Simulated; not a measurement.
Fault energy of cubic GaAs on sliding a {111} shuffle plane along <112>

Cell of 6 layers at fixed height, atoms free along the normal alone. Materials are held in the type named, stable or not.

Calculation: PBE (plane waves to 420 eV, PAW). Scalar-relativistic, without spin–orbit coupling; PBE gaps are too small against experiment.

| slide (a/6<112>) | γ (mJ/m²) |
|---|---|
| 0.2 | [?] |
| 0.4 | 337 |
| 0.5 | 510 |
| 0.6 | [?] |
| 0.8 | 1043 |
| 1.25 | 1096 |
| 1.5 | 1136 |
| 1.75 | 1377 |

Task: Complete the blanks.

Result: 
- 0.6, γ (mJ/m²): 702
- 0.2, γ (mJ/m²): 88
